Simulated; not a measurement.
An input for the program (PBEsol) and the part of its output that reports the quasi-harmonic study. Lengths are of the primitive cell. The table is shown only up to 475 K. Beyond that the computed expansion climbs steeply, and above 725 K the run found no equilibrium volume within reach of its cells. The "up to" figures for the expansion under the table are maxima over the whole range to 725 K.

Input:
```yaml
crystal:
  lattice:
    - [0.0, 2.8009966029, 2.8009966029]
    - [2.8009966029, 0.0, 2.8009966029]
    - [2.8009966029, 2.8009966029, 0.0]
  atoms:
    - { symbol: Na, position: [0.0, 0.0, 0.0] }
    - { symbol: Cl, position: [0.5, 0.5, 0.5] }
kpoints:
  mp_grid: { grid: [8, 8, 8] }
hamiltonian:
  xc: pbesol
  pseudopotentials: { kind: paw }
scf:
  occupations: { method: fixed }
phonons:
  method: dfpt
  qmesh: [4, 4, 4]
  temperatures: { t_max: 1000, t_step: 25 }
  thermal_expansion: {}
checkpoint:
  write: run
```

```
--- Thermal expansion: 14 cells in 4 rounds, 0 GPa ---
  no lower state was reached at cell 4
  without vibrations: a 3.96127, b 3.96127, c 3.96127 Å, V 43.9529 Å³, B 25.85 GPa
  at 0 K: a 3.97865, b 3.97865, c 3.97865 Å, V 44.5342 Å³, B 24.83 GPa
  zero-point expansion: a +0.439, b +0.439, c +0.439, V +1.323 %
      T/K        a/Å        b/Å        c/Å       V/Å³ | expansion of a, b, c, V (1e-6/K)   | that of V in the mean from 25 °C | C_P, C_V (J/mol K of the cell) | B_T, B_S (GPa)
     0.00    3.97865    3.97865    3.97865    44.5342 |    0.00    0.00    0.00    0.00 |   95.72 |     0.000     0.000 |    24.83    24.83
   100.00    3.98383    3.98383    3.98383    44.7082 |   30.32   30.32   30.32   90.95 |  124.87 |    36.523    35.989 |    23.98    24.34
   200.00    3.99893    3.99893    3.99893    45.2187 |   43.06   43.06   43.06  129.18 |  138.65 |    47.905    45.878 |    22.30    23.29
   298.15    4.01724    4.01724    4.01724    45.8425 |   49.83   49.83   49.83  149.49 |       - |    51.878    48.106 |    20.51    22.11
   375.00    4.03348    4.03348    4.03348    46.4007 |   55.30   55.30   55.30  165.89 |  158.42 |    54.263    48.798 |    18.95    21.07
   475.00    4.05766    4.05766    4.05766    47.2402 |   64.97   64.97   64.97  194.91 |  172.39 |    57.752    49.247 |    16.57    19.43
  the static fit leaves 0.001 meV an atom of the energies and, of the stresses, 0.000 GPa of each cell's largest along a strain (root mean squares over the cells), whose Pulay part it has at -0.006 GPa
  vibrations' free energy: its fit leaves 0.0212 meV an atom at the most
  the electrons' free energy at temperature is not in it: every band gap is over 1.03 eV
  free energies summed between the sampled wave vectors
  estimated error of the fitted expansion in any direction: up to 198.007e-6/K, at 725 K (an estimate, not a bound: it was exceeded on models of known expansion)
  by sums over the sampled wave vectors an expansion of the volume parts by up to 279.54e-6/K
  by a static energy of one degree less an expansion of the volume parts by up to 39.89e-6/K
  the FFT grids of the static calculations differ: 30 × 30 × 30, 32 × 32 × 32
  band gaps on the cells' k-points are 4.379 to 5.125 eV
```

Warnings of the run: thermal_expansion_settings.

Cost: very roughly 60 core-minutes.

Whether this phase is the stable one at each condition was not tested.

The PAW data sets were generated under PBE and serve the other functionals too.

The program is an electronic-structure code.
